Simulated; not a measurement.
# HfO2: pressure series

Take HfO2 (space group P4_2/nmc, No. 137; a = 3.577 Å, c = 5.204 Å) as the base.

Cell and atoms are relaxed at each pressure.

All numbers come from r2SCAN/PAW, no spin-orbit coupling, earlier PAW set.

```csv
variant,electron mass,smallest direct gap,density
base,"1.0 mₑ along c, 0.89 mₑ across (at Γ)",5.34 eV,10.50 g/cm³
pressure −2 GPa,"1.0 mₑ along c, 0.91 mₑ across (at Γ)",5.33 eV,10.39 g/cm³
pressure −1 GPa,"1.0 mₑ along c, 0.90 mₑ across (at Γ)",5.33 eV,10.44 g/cm³
pressure 0.3 GPa,"1.0 mₑ along c, 0.89 mₑ across (at Γ)",5.34 eV,10.52 g/cm³
pressure 0.7 GPa,"1.0 mₑ along c, 0.89 mₑ across (at Γ)",5.34 eV,10.54 g/cm³
pressure 1.5 GPa,"? across (at Γ)",5.34 eV,10.58 g/cm³
pressure 3 GPa,"1.0 mₑ along c, 0.87 mₑ across (at Γ)",5.34 eV,10.66 g/cm³
pressure 5 GPa,"1.0 mₑ along c, 0.85 mₑ across (at Γ)",5.34 eV,10.76 g/cm³
pressure 7.5 GPa,"1.0 mₑ along c, 0.84 mₑ across (at Γ)",?,?
pressure 10 GPa,"1.0 mₑ along c, 0.82 mₑ across (at Γ)",?,10.99 g/cm³
```

Problem. Fill in the withheld entries from the trend.

Solution. 
- pressure 1.5 GPa, electron mass across c: 0.88 mₑ (at Γ)
- pressure 7.5 GPa, smallest direct gap: 5.35 eV
- pressure 7.5 GPa, density: 10.87 g/cm³
- pressure 10 GPa, smallest direct gap: 5.36 eV

Spin-orbit coupling, missing from the scalar runs, can matter with Hf. Load acts through the strain it causes; cell and atoms are relaxed under it. Effective masses come from finite differences of ±0.01 Å⁻¹. Stability against distortions was not tested. Competing high-pressure phases were not computed. This is not the structure that HfO2 has at room temperature and ambient pressure.
